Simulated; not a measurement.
# A computed series for InP: response to strain

Base system: InP in the zinc blende structure (space group F-43m, No. 216; a = 5.960 Å).

Strains are applied to the cell and any free atomic positions relax.

All numbers come from plane-wave PAW DFT at the PBE level (unnamed code 420 eV), no spin-orbit coupling.

Candidates:
(a) isotropic strain +3.00 %
(b) isotropic strain +1.00 %
(c) isotropic strain +0.50 %
(d) isotropic strain −1.50 %
(e) isotropic strain +2.00 %

Notes on the quantities. energy relative to the base: free energy F.

Task: Order them by energy relative to the base, lowest first.

Result: (c) isotropic strain +0.50 % (+1.1 meV/atom), (b) isotropic strain +1.00 % (+4.3 meV/atom), (d) isotropic strain −1.50 % (+10 meV/atom), (e) isotropic strain +2.00 % (+16 meV/atom), (a) isotropic strain +3.00 % (+35 meV/atom)

Whether these cells are dynamically stable was not tested. The final runs are not spin-polarised.
